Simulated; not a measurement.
# GaP, response to strain

Take GaP in the zinc blende structure (space group F-43m, No. 216; a = 5.5060 Å) as the base. Axes: x, y, z lie along the cube axes.

Strains are applied to the cell and any free atomic positions relax; under biaxial strain the out-of-plane vector relaxes too.

Computed with an electronic-structure code, PBE, PAW, cutoff 420 eV, spin-orbit coupling left out.

Candidates:
(a) biaxial strain −0.83 %, plane normal [111], relaxed out of plane
(b) biaxial strain −2.50 %, plane normal [111], relaxed out of plane
(c) biaxial strain −2.08 %, plane normal [111], relaxed out of plane
(d) biaxial strain +1.25 %, plane normal [111], relaxed out of plane

Q: Order them by out-of-plane strain, lowest first.

A: (d) biaxial strain +1.25 %, plane normal [111], relaxed out of plane (-0.50 %), (a) biaxial strain −0.83 %, plane normal [111], relaxed out of plane (+0.36 %), (c) biaxial strain −2.08 %, plane normal [111], relaxed out of plane (+0.91 %), (b) biaxial strain −2.50 %, plane normal [111], relaxed out of plane (+1.10 %)

Stability against distortions was not tested.
